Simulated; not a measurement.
Start from Ta2N in the anti-CdI2 type structure (space group P-3m1, No. 164; a = 3.0749 Å, c = 4.8509 Å).

(Cell as relaxed with PBE-D3(BJ).)

Levels (PAW): PBE-D3(BJ) (420 eV, no spin-orbit coupling); r2SCAN+rVV10 (500 eV, no spin-orbit coupling).

Each level relaxes its own structure.

| base | PBE-D3(BJ) | r2SCAN+rVV10 |
|---|---|---|
| volume per atom | 13.24 Å³ | 13.26 Å³ |
| lattice parameter a | 3.075 Å | 3.067 Å |
| band gap | zero | zero |

It is then changed as follows: a free-standing slab of 2 layers (6 atoms, 3 a layer) is cut normal to the stacking axis, with 15 Å of vacuum and the in-plane cell relaxed.

```json
[
 {"quantity": "in-plane lattice parameter a", "PBE-D3(BJ)": "3.023 Å", "r2SCAN+rVV10": "3.013 Å"},
 {"quantity": "thickness between the outermost nuclei", "PBE-D3(BJ)": "7.47 Å", "r2SCAN+rVV10": "7.50 Å"},
 {"quantity": "excess energy per area of both faces (slab less bulk energy over the cell's area: twice a surface energy) (uncertain by up to 0.1 J/m²)", "PBE-D3(BJ)": "7.6 J/m²", "r2SCAN+rVV10": "7.0 J/m²"}
]
```

PBE-D3(BJ)'s in-plane lattice parameter a lies 0.010 Å above r2SCAN+rVV10's; PBE-D3(BJ)'s thickness between the outermost nuclei lies 0.038 Å below r2SCAN+rVV10's; PBE-D3(BJ)'s excess energy per area of both faces lies 0.6 J/m² above r2SCAN+rVV10's. Neither level is exact; r2SCAN+rVV10 is the comparison here, not a measurement.

The excess energy carries the mismatch between the slab's and the bulk's meshes. Stability against distortions was not tested. All final runs are without spin polarisation. An odd electron count without spin: Ta2N.
